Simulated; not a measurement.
Consider PtS2 in the CdI2 type structure (space group P-3m1, No. 164; a = 3.584 Å, c = 4.656 Å; layered, stacked along the Cartesian z axis).

One thing is altered: hydrostatic tension (pressure −1 GPa).

Levels (PAW): PBE-D3(BJ) (420 eV, scalar-relativistic without spin-orbit coupling); PBE+SOC (420 eV, noncollinear with spin-orbit coupling).

The geometry is relaxed with PBE-D3(BJ).

* **PBE-D3(BJ) lowest conduction level above the VBM at special points**: K 0.33 eV; M 0.96 eV; L 1.06 eV; Γ 1.45 eV
* **PBE-D3(BJ) gap character**: indirect, Γ → k = (0, 0.267, -0.300) in the run's primitive reciprocal basis
* **PBE-D3(BJ) hole mass**: 0.35 mₑ along c, 0.77 mₑ across (at Γ)
* **PBE-D3(BJ) width of the top valence band**: 2.79 eV

Predict the lowest conduction level above the VBM at special points, gap character, hole mass and width of the top valence band from PBE+SOC.

The lowest conduction level above the VBM at special points goes from K 0.33 eV; M 0.96 eV; L 1.06 eV; Γ 1.45 eV to K 0.26 eV; M 0.98 eV; L 1.06 eV; Γ 1.32 eV; the gap character changes from indirect, Γ → k = (0, 0.267, -0.300) in the run's primitive reciprocal basis to indirect, Γ → K; the hole mass goes from 0.35 mₑ along c, 0.77 mₑ across (at Γ) to 0.35 mₑ along c, 0.79 mₑ across (at Γ); the width of the top valence band decreases by 0.18 eV to 2.61 eV.

Single points use the geometry relaxed with PBE-D3(BJ). The spin-orbit shifts are approximate. Band edges are the extremes found on a 15 × 15 × 10 k-mesh; valleys close in energy compete for the conduction edge, and a minimum between mesh points can lie lower, so the move to K is tentative. Spin-orbit coupling, missing from the scalar runs, can matter with Pt. Load acts through the strain it causes; cell and atoms are relaxed under it. Masses are band curvatures over ±0.01 Å⁻¹ around the edge. Stability against distortions was not tested. The runs without spin-orbit coupling are not spin-polarised. The zero or small gap of PtS2 can change with the level of theory.
